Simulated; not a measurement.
# Re-slab (2×2) on WS2 (√3×√3), started at antiparallel, no shift (WS2 trigonal-prismatic (1H); layers strained to one cell); the local minimum reached from a spacing of 2.3 Å, and another start can end elsewhere

The numbers are results of PBE+D3(BJ) (plane waves to 420 eV, PAW), not measurements. Spin–orbit coupling is left out; with elements this heavy it can move edges by tenths of an eV. Its k-point mesh 9×9×1, Fermi–Dirac width 0.05 eV. A dipole correction is on.

- gap between facing atomic planes = 2.37 Å
- step of the vacuum level across the stack (top less bottom) = +0.60 eV
- in-plane strain of Re-slab against the same thin slab relaxed alone = +0.1 %
- interaction energy of the frozen layers = -110.0 meV/Å²
- interaction energy without the D3 term at this geometry = -30.2 meV/Å²
- work functions of the lower and upper faces = 4.37 and 4.96 eV
- estimate of the barrier from a rigid shift of the sheet's edges = withheld, since binding this strong or this close can mix the sheet's bands with the metal's
- work function of the free Re-slab face = 5.06 eV
- electron barrier by the Schottky–Mott rule, from the layers frozen as in the stack = 1.31 eV

```xyz
25
Lattice="5.4722 0.0000 0.0000 -2.7361 4.7390 0.0000 0.0000 0.0000 30.7150" Properties=species:S:1:pos:R:3 pbc="T T T"
S     -0.9156     4.7438     9.3363
S      1.8300     3.1601     9.3363
S     -0.9144     1.5742     9.3363
W      0.9108     1.5847    10.9086
W      0.9083     4.7355    10.9086
W     -1.8191     3.1579    10.9086
S     -0.9269     4.7660    12.5103
S      1.8548     3.1587    12.5103
S     -0.9279     1.5534    12.5103
Re     2.6490     3.1604    14.8852
Re     4.1486     0.8647    14.8852
Re     0.0000     3.1594    14.9610
Re     1.4106     0.7139    14.8852
Re     1.3744     3.9549    17.0183
Re     2.7361     1.5797    17.0023
Re    -1.3762     3.9519    17.0183
Re     0.0018     1.5713    17.0183
Re     2.7361     3.1594    19.3509
Re     4.1041     0.7898    19.3509
Re     0.0000     3.1594    19.3441
Re     1.3680     0.7898    19.3509
Re     1.3680     3.9492    21.4583
Re     2.7361     1.5797    21.4590
Re    -1.3680     3.9492    21.4583
Re     0.0000     1.5797    21.4583
```
